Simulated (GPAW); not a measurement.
**Equation of state of diamond-structure C (space group 227): energy against volume (GPAW, LDA)**

```
CELL_PARAMETERS angstrom
      0.00000     1.71413     1.71413
      1.71413     0.00000     1.71413
      1.71413     1.71413     0.00000
ATOMIC_POSITIONS crystal
  C  0.50000 0.50000 0.50000
  C  0.75000 0.75000 0.75000
```

Computed with LDA (Perdew-Wang 92), GPAW PAW datasets LDA (gpaw-data 1.0.1) (plane waves; GPAW). Settings: mode = pw; ecut = 1040 eV; xc = LDA; kpts = 16 16 16; mesh shift (steps) = 0 0 0; occupations.name = fermi-dirac; occupations.width = 0.01 eV; nbands = -8; convergence.forces = 0.001 eV/Å; convergence.bands = -6; symmetry.symmorphic = false; symmetry.tolerance = 0.0005; maxiter = 120. The cell above is the first row's. The rows scale it uniformly. In all rows fractional positions and the k mesh are held. E is the free energy at the stated smearing, counted from the lowest row.

```csv
V (Å^3/atom),E (meV/atom)
5.037,68.72
5.146,39.26
5.256,18.50
5.365,5.65
5.475,0.00
5.584,0.93
5.694,7.86
5.803,20.26
5.912,?
```

Taking the third-order Birch-Murnaghan form, a cubic in V^(-2/3) for E over the 8 complete rows: With u = V^(-2/3) - 0.324, the rows have u = 0.016318, 0.011496, 0.006798, 0.002302, -0.002083, -0.006286, -0.010391, -0.014331. Least squares gives E = 1.837 + 1252.83·u + 175757·u² - 88857·u³. Residuals (row less fit): 0.025, -0.072, 0.052, -0.001, 0.009, 0.001, -0.036, 0.019; standard error 0.051 (degrees of freedom: 4). Its minimum lies at u = -0.003555, so V0 = (0.320445)^(-3/2) = 5.513. There d²E/du² = 353400 and d³E/du³ = -533100, so B0 = (4/9) × 5.513^(-7/3) × 353400 × 0.160218 = 469 GPa (the last factor turns the table's units into GPa), and B0' = 4 + (2/3) × 0.320445 × (-533100)/353400 = 3.7. The program's pressures in the fitted runs (not shown) pass through zero at V = 5.51, 0.10 % from this V0.

Q: What does the fit predict for E at V = 5.912, and how far is the calculated value from it?

A: u = -0.018149, so E = 1.837 + 1252.83 × (-0.018149) + 175757 × (-0.018149)² - 88857 × (-0.018149)³ = 37.523 meV/atom. The calculation gives 37.63 meV/atom, 0.107 meV/atom above the prediction (0.2 % of the range of E in the table). The row lies outside the fitted rows, so this is an extrapolation. From the scatter of the fitted rows alone, a prediction at this place has a standard error of 0.122 meV/atom, so the miss is 0.9 times that. Much of both the scatter and the miss comes from the rounding of the volumes in the table, which matters most where the curve is steep, so the miss is no sign that the Birch-Murnaghan form fails here.

Carrying the step between the two nearest rows on in a straight line would have given 32.66, off by 4.97; series whose last step already gives the withheld value aren't shown. The scan was laid around a cell of about the measured size, scaled by a guess for this functional. The runs keep the symmetry of the cell, so they don't test it for distortions. Cutoffs and mesh are single choices, not tested for convergence of this quantity. Series with a scatter that would blur these digits, or in which a gap closes, are not shown. Nor are scans whose minimum lies at an end fitted in this form.
